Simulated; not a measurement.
(MgO)2/(TiN)4 rock salt (001) superlattice on MgO

A (001) superlattice of 2 layers of MgO and 4 of TiN (both in the rock salt type), in-plane lattice that of MgO; the cell holds Mg2O2Ti4N4.

Method: PBE (plane waves to 420 eV, PAW). No spin–orbit coupling; the runs are not spin-polarised. Its k-point mesh 12×12×3, Fermi–Dirac width 0.05 eV.

The period is 12.90 Å and the in-plane lattice vector is 3.008 Å.

```xyz
12
Lattice="3.0078 0.0000 0.0000 0.0000 3.0078 0.0000 0.0000 0.0000 12.8969" Properties=species:S:1:pos:R:3 pbc="T T T"
Mg     0.0000     0.0000     0.0055
O      1.5039     1.5039     0.0122
Mg     1.5039     1.5039     2.1440
O      0.0000     0.0000     2.1373
Ti     0.0000     0.0000     4.4155
N      1.5039     1.5039     4.3113
Ti     1.5039     1.5039     6.4759
N      0.0000     0.0000     6.4573
Ti     0.0000     0.0000     8.5705
N      1.5039     1.5039     8.5891
Ti     1.5039     1.5039    10.6309
N      0.0000     0.0000    10.7351
```
